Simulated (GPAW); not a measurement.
**Functionals side by side, with their cost (level): CsCdN₃O₆ (R3, 11 atoms in the cell)**

Cell: a = 5.5851 Å, b = 5.5851 Å, c = 5.5851 Å, α = 90.31°, β = 90.31°, γ = 90.31°.

Program: GPAW, GPAW PAW datasets LDA (gpaw-data 1.0.1); each row names its functional.

Base settings: mode = pw; ecut = 950 eV; xc = LDA; kpts = 3 3 3; mesh shift (steps) = 0 0 0; occupations.name = fermi-dirac; occupations.width = 0 eV; nbands = -6; convergence.forces = 0.001 eV/Å; convergence.bands = -4.

Differences are taken from r2SCAN (potentials: GPAW PAW datasets PBE (gpaw-data 1.0.1)), a reference of convenience: it is no measurement, and no ranking of the functionals follows. The LDA, PBEsol and BLYP rows use other potentials than the reference, so their differences hold that change too; the two vdW-DF rows share the reference's potentials.

Core times come from one kind of shared machine and are given to one figure; runs under 30 s give none.

The starting cell comes from a database of computed structures (which also holds hypothetical and non-ambient phases and stackings), without a prior relaxation at this level. In the base run, forces exceed 1 eV/Å.

| level | gap on the mesh less reference (eV) | largest difference in the force on any atom (eV/Å) | core time / reference (rough) |
|---|---|---|---|
| LDA (Perdew-Wang 92) | -0.516 | 0.418 | 0.4 |
| PBEsol (potentials: GPAW PAW datasets PBEsol (made by gpaw-setup)) | -0.446 | 0.181 | 0.5 |
| BLYP (potentials: GPAW PAW datasets BLYP (made by gpaw-setup)) | -0.377 | 0.982 | 0.5 |
| vdW-DF2 (potentials: GPAW PAW datasets PBE (gpaw-data 1.0.1)) | -0.364 | 1.360 | 0.6 |
| vdW-DF-cx (potentials: GPAW PAW datasets PBE (gpaw-data 1.0.1)) | -0.400 | 0.544 | 0.6 |
| r2SCAN (potentials: GPAW PAW datasets PBE (gpaw-data 1.0.1)) | 0.000 | 0.000 | 1 |

Left out of this page: 3 runs of the series held back from this collection.
